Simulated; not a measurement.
System: L1₂ (Cu3Au-type) Al₃Sc. Method: PBEsol (plane waves, PAW).

Settings: plane-wave cutoff 520 eV, 16×16×16 k mesh, Fermi–Dirac smearing of 0.075 eV (set automatically), scalar-relativistic PAW data made under PBE.

Computed at the level's own relaxed cell.

Elastic tensor (GPa, Voigt notation, ions relaxed):

```
  190.4    42.4    42.4     0.0     0.0     0.0
   42.4   190.4    42.4     0.0     0.0     0.0
   42.4    42.4   190.4     0.0     0.0     0.0
    0.0     0.0     0.0    76.8     0.0     0.0
    0.0     0.0     0.0     0.0    76.8     0.0
    0.0     0.0     0.0     0.0     0.0    76.8
```

Worked from these constants: the tetragonal shear constant is C′ = (C11 − C12)/2 = 74.0 GPa against C44 = 76.8 GPa, so the tetragonal shear is the softer. The Zener ratio C44/C′ is 1.04 (1 for an isotropic solid), and the Cauchy pressure C12 − C44 is -34.4 GPa. With C11 + 2C12 = 275.2 GPa all three Born conditions hold; they don't test modes at the zone boundary.

The computed numbers hold no vibrational or temperature effects.

The program is a first-principles code.
